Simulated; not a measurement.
zinc blende GaAs, (110) cell, strained to BeTe (held in plane at the lattice of BeTe): strain -1.42 and -1.44 % in plane, +0.75 % along the normal after relaxing.

```
CELL_PARAMETERS angstrom
      4.00514     0.00000     0.00000
      0.00000     5.66318     0.00000
      0.00000     0.00000     4.09325
ATOMIC_POSITIONS crystal
  Ga 0.00000 0.99850 0.00000
  As 0.50000 0.25150 0.00000
  Ga 0.50000 0.49850 0.50000
  As 0.00000 0.75150 0.50000
```

Values marked by level come from PBE (plane waves to 420 eV, PAW); r2SCAN (plane waves to 500 eV, PAW); HSE06 (plane waves to 420 eV, PAW). Geometries and values that name no level are of the first. Spin–orbit coupling is left out; PBE gaps are too small against experiment. Its k-point mesh 8×6×8, Fermi–Dirac width 0.01 eV. HSE06 ran on meshes of its own (5×4×5); its edges and gaps are taken over the mesh and over extra points off it, mostly where PBE has its edges.

All levels ran on one geometry.

| level | mesh | gap (eV) | valence edge over the mean potential (eV) | conduction edge (eV) |
|---|---|---|---|---|
| PBE | 8×6×8 | 0.25 | 1.79 | 2.05 |
| r2SCAN | 8×6×8 | 0.73 | 1.55 | 2.28 |
| HSE06 | 5×4×5 | 1.11 | 1.39 | 2.51 |
